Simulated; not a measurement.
By hand: energy of one form of CaC2 over another

This concerns the energy of one form of CaC2 over another. The value is E(A) − E(B), in meV per atom.

A: CaC2 (C2/m), 6 atoms in the cell; this is a cell from a database of computed structures that this text hasn't matched to a measured one.
```
CELL_PARAMETERS angstrom
      0.00000    -3.83952     0.00000
     -3.58277     1.91976    -0.00085
      2.16490     0.00000    -7.12585
ATOMIC_POSITIONS crystal
  Ca 0.20440 0.40881 0.24700
  Ca 0.79560 0.59119 0.75300
  C  0.92084 0.84168 0.43533
  C  0.07916 0.15832 0.56467
  C  0.54700 0.09400 0.94054
  C  0.45300 0.90600 0.05946
```

B: CaC2 (I4/mmm), 3 atoms in the cell; this is a cell from a database of computed structures that this text hasn't matched to a measured one.
```
CaC2
1.0
    3.88911     0.00000     0.00000
    0.00000     3.88911     0.00000
   -1.94456    -1.94456     3.19471
Ca C
1 2
Direct
  0.00000   0.00000   0.00000
  0.59863   0.59863   0.19727
  0.40137   0.40137   0.80273
```

The program with PAW potentials; structures come from PBE relaxations, nuclei static, no net charge. The program runs with its default PAW set. A dispersion term (D3(BJ), or D4 for r2SCAN) was computed beside these levels and is taken off wherever the name lacks it.

Total energies of the cells in eV, at zero smearing width. They compare only within one column; the weights balance every element.

```csv
cell,atoms,weight,PBE
A: CaC2 (C2/m),6,+1,-4637.46338
B: CaC2 (I4/mmm),3,−2,-2318.70842
```

PBE: (-4637.46338) − 2 × (-2318.70842) = -0.047 eV; dividing by 6 atoms gives -8 meV/atom.

What follows from the PBE value: Against the thermal energy at 300 K, k_BT = 25.9 meV, the difference of 7.8 meV per atom is 0.30 k_BT. To turn the order at 1000 K, where k_BT = 86.2 meV, the higher one would need 0.090 k_B per atom more entropy.
